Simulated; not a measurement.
Start of a relaxation of rock-salt TaN (1 1 0) on 3C silicon carbide (1 1 0) (film strained to the substrate, faces as cut), prepared with a machine-learned potential:

```yaml
crystal:
  lattice:
    - [3.09713, 0.00000, 0.03222]
    - [3.09713, 4.38000, 0.17345]
    - [-0.48311, -0.95686, 25.24328]
  atoms:
    - { symbol: C, position: [0.99879, 0.35021, 0.02846] }
    - { symbol: C, position: [0.97008, 0.87085, 0.09321] }
    - { symbol: C, position: [0.95426, 0.37130, 0.15378] }
    - { symbol: C, position: [0.93875, 0.87394, 0.21546] }
    - { symbol: C, position: [0.93114, 0.37647, 0.27667] }
    - { symbol: C, position: [0.93256, 0.87907, 0.33804] }
    - { symbol: C, position: [0.94133, 0.38158, 0.39929] }
    - { symbol: C, position: [0.95363, 0.88270, 0.46098] }
    - { symbol: C, position: [0.96247, 0.38605, 0.52155] }
    - { symbol: C, position: [0.98838, 0.86902, 0.58633] }
    - { symbol: Si, position: [0.22133, 0.12015, 0.09273] }
    - { symbol: Si, position: [0.24029, 0.60892, 0.03557] }
    - { symbol: Si, position: [0.18916, 0.12379, 0.21555] }
    - { symbol: Si, position: [0.20607, 0.61979, 0.15492] }
    - { symbol: Si, position: [0.18295, 0.12869, 0.33794] }
    - { symbol: Si, position: [0.18148, 0.62611, 0.27684] }
    - { symbol: Si, position: [0.20518, 0.13104, 0.45975] }
    - { symbol: Si, position: [0.19192, 0.63109, 0.39917] }
    - { symbol: Si, position: [0.23036, 0.12622, 0.57924] }
    - { symbol: Si, position: [0.21380, 0.63524, 0.52192] }
    - { symbol: N, position: [0.09173, 0.27300, 0.64830] }
    - { symbol: N, position: [0.10229, 0.76077, 0.71429] }
    - { symbol: N, position: [0.06486, 0.30456, 0.77549] }
    - { symbol: N, position: [0.13571, 0.72104, 0.83921] }
    - { symbol: N, position: [0.08751, 0.26987, 0.90073] }
    - { symbol: N, position: [0.10313, 0.75115, 0.96634] }
    - { symbol: Ta, position: [0.61225, 0.25933, 0.71182] }
    - { symbol: Ta, position: [0.61879, 0.74542, 0.65419] }
    - { symbol: Ta, position: [0.64122, 0.22786, 0.83801] }
    - { symbol: Ta, position: [0.55793, 0.79964, 0.77685] }
    - { symbol: Ta, position: [0.62591, 0.22565, 0.96061] }
    - { symbol: Ta, position: [0.58543, 0.76775, 0.90262] }
```

The numbers are results of PBE (plane waves to 420 eV, PAW), not measurements. Scalar-relativistic, without spin–orbit coupling; the runs are not spin-polarised. Its k-point mesh 12×7×1, Fermi–Dirac width 0.05 eV.

Held fixed: cell quantities a, b, gamma; free forces relaxed under 0.04 eV/Å.

Q: What does it relax into, and how much energy is released?

A: The energy falls by 0.843 eV, and the end has space group P1.

```yaml
crystal:
  lattice:
    - [3.09697, -0.00039, 0.04489]
    - [3.09714, 4.38002, 0.17271]
    - [-0.37964, -1.03390, 25.23366]
  atoms:
    - { symbol: C, position: [0.99159, 0.35015, 0.03043] }
    - { symbol: C, position: [0.97824, 0.86359, 0.09337] }
    - { symbol: C, position: [0.97842, 0.36367, 0.15390] }
    - { symbol: C, position: [0.97408, 0.86821, 0.21541] }
    - { symbol: C, position: [0.97030, 0.37220, 0.27664] }
    - { symbol: C, position: [0.96630, 0.87640, 0.33801] }
    - { symbol: C, position: [0.96212, 0.38077, 0.39924] }
    - { symbol: C, position: [0.95841, 0.88466, 0.46072] }
    - { symbol: C, position: [0.95052, 0.39276, 0.52128] }
    - { symbol: C, position: [0.95554, 0.88785, 0.58404] }
    - { symbol: Si, position: [0.23003, 0.11179, 0.09180] }
    - { symbol: Si, position: [0.23554, 0.60603, 0.03462] }
    - { symbol: Si, position: [0.22408, 0.11818, 0.21528] }
    - { symbol: Si, position: [0.22915, 0.61289, 0.15442] }
    - { symbol: Si, position: [0.21631, 0.12634, 0.33794] }
    - { symbol: Si, position: [0.22030, 0.62215, 0.27673] }
    - { symbol: Si, position: [0.20923, 0.13380, 0.46025] }
    - { symbol: Si, position: [0.21209, 0.63075, 0.39938] }
    - { symbol: Si, position: [0.20081, 0.14268, 0.58007] }
    - { symbol: Si, position: [0.20217, 0.64104, 0.52279] }
    - { symbol: N, position: [0.05430, 0.28965, 0.64694] }
    - { symbol: N, position: [0.11526, 0.72624, 0.71971] }
    - { symbol: N, position: [0.05744, 0.28731, 0.77277] }
    - { symbol: N, position: [0.11383, 0.72597, 0.84249] }
    - { symbol: N, position: [0.05844, 0.28470, 0.89509] }
    - { symbol: N, position: [0.09356, 0.74716, 0.96821] }
    - { symbol: Ta, position: [0.60504, 0.23912, 0.70860] }
    - { symbol: Ta, position: [0.55795, 0.78439, 0.65868] }
    - { symbol: Ta, position: [0.61347, 0.23179, 0.83357] }
    - { symbol: Ta, position: [0.55779, 0.78179, 0.78143] }
    - { symbol: Ta, position: [0.60686, 0.23535, 0.95557] }
    - { symbol: Ta, position: [0.56152, 0.77893, 0.90649] }
```
